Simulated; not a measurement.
Ti_Si in alpha quartz (start: the Si site; 72-site cell, 2×2×2 Γ-centred sampling), O-rich (Δμ(Si) = -8.33 eV, Δμ(Ti) = -9.15 eV, bounded by anatase TiO2; only phases computed here count, gases as isolated molecules at 0 K). Method: PBE, PAW (plane waves to 420 eV). In charge state 0 (not spin-polarised) the formation energy is 0.36 eV. The crystal has 2.49 × 10^22 Si sites per cm³.

Problem. Estimate the equilibrium concentration at 1100 K in the dilute limit, leaving out vibrational entropy and degeneracy. Keep the alpha structure, though real quartz has turned into its beta form by this temperature.

Solution. kT = 0.0948 eV; c = N exp(−E_f / kT) = 2.49 × 10^22 × exp(−3.8) ≈ 6 × 10^20 cm^-3. An error of 0.2 eV in E_f moves this by a factor of 8.
